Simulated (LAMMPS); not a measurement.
Consider a symmetric tilt boundary about [001] in Cu (fcc), boundary plane (15 2 0) of one grain on (15 -2 0) of the other (0 K).

Level of theory: classical force field (static), pair style eam/alloy, file CuNi.eam.alloy; code LAMMPS.

Starting crystal:

```cif
data_Cu4
_chemical_formula_sum 'Cu4'
_space_group_name_H-M_alt 'Fm-3m'
_space_group_IT_number 225
_space_group_name_Hall '-F 4 2 3'
_cell_length_a 3.61500
_cell_length_b 3.61500
_cell_length_c 3.61500
_cell_angle_alpha 90.000
_cell_angle_beta 90.000
_cell_angle_gamma 90.000
loop_
_atom_site_label
_atom_site_type_symbol
_atom_site_symmetry_multiplicity
_atom_site_Wyckoff_symbol
_atom_site_fract_x
_atom_site_fract_y
_atom_site_fract_z
_atom_site_occupancy
Cu1 Cu 4 a 0.00000 0.00000 0.00000 1
```

Problem. Give the disorientation (full cubic symmetry), the largest excess energy of an atom as this potential yields it.

Solution. disorientation (full cubic symmetry): 15.19 °; largest excess energy of an atom: 0.31 eV.
